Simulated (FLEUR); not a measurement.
A series of runs on Rh (Fm-3m, 1 atom in the cell)

```xyz
1
Lattice="0.0000 1.9315 1.9315 1.9315 0.0000 1.9315 1.9315 1.9315 0.0000" Properties=species:S:1:pos:R:3 pbc="T T T"
Rh     0.0000     0.0000     0.0000
```

Base run A: FLEUR with PBE, all-electron FLAPW (FLEUR), scalar-relativistic valence, self-consistent single point.

Its settings: lo = {Rh: [SCLO 4p]}; Kmax = 4.2 1/bohr; GmaxXC = 16.8 1/bohr; xcFunctional = pbe; jspins = 1; l_soc = F; mode = hist; fermiSmearingEnergy = 0.00367493 Htr; mesh (inpgen div1-3) = 12 12 12; inpgen gamma flag = true; Gmax = 16.8 1/bohr; numbands = 0; maxIterBroyd = 25; imix = Anderson; alpha = 0.05; precondParam = 0; minDistance = 1e-05 me/bohr^3; ctail = T; kcrel = 0; coretail_lmax = 0; theta = 0.

The starting cell comes from a database of computed structures (which also holds hypothetical and non-ambient phases and stackings), without a prior relaxation at this level. Its lattice was rescaled by a random factor within 2.5 % of one. Spin polarisation is off. Values depend on the basis (sphere radii, cutoffs, local orbitals), which need not be converged.

ΔF is the free energy per atom less that of run A. 

Runs:
- B: lo = {Rh: [SCLO 4p, SCLO 5s eDeriv=2]}
- C: lo = {Rh: [SCLO 4p, SCLO 5s eDeriv=2, SCLO 4d eDeriv=2]}
- D: lo = {Rh: [SCLO 4p, SCLO 5s eDeriv=2, SCLO 4d eDeriv=2, SCLO 4f eDeriv=2]}

What does run C change against A?

The free energy goes down by 10.3 meV/atom.

What does run D change against A?

The free energy goes down by 11.4 meV/atom.

| run | ΔF (meV/atom) |
|---|---|
| A | 0.00 |
| B | -0.13 |
| C | -10.3 |
| D | -11.4 |
